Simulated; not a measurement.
Base system: AlAs in the wurtzite structure (space group P6_3mc, No. 186; a = 4.0033 Å, c = 6.5805 Å; a model cell, its experimental status unchecked).

Perturbation: N takes the place of As on all its sites; the structure is relaxed again.

Levels (PAW, earlier PAW set): PBEsol (420 eV, no SOC); PBEsol+SOC (420 eV, with spin-orbit coupling).

The geometry is relaxed with PBEsol.

| Item | Value |
|---|---|
| PBEsol band gap | 4.10 eV |
| PBEsol valence-band top at Γ | 0.00, -0.22, -0.22 eV |
| PBEsol pressure | 0.00 GPa |
| PBEsol width of the top valence band | 2.41 eV |

With PBEsol+SOC at the same geometry, the band gap remains 4.10 eV; the valence-band top at Γ (three highest Kramers pairs, from the VBM) goes from 0.00, -0.22, -0.22 eV to 0.00, -0.22, -0.23 eV; the pressure stays essentially unchanged (0.00 GPa against -0.01 GPa); the width of the top valence band hardly moves (2.41 eV against 2.40 eV).

Single points use the geometry relaxed with PBEsol. Differences between runs with and without spin-orbit coupling are approximate. No phonon test of stability was made. This is not the structure that AlAs has at room temperature and ambient pressure.
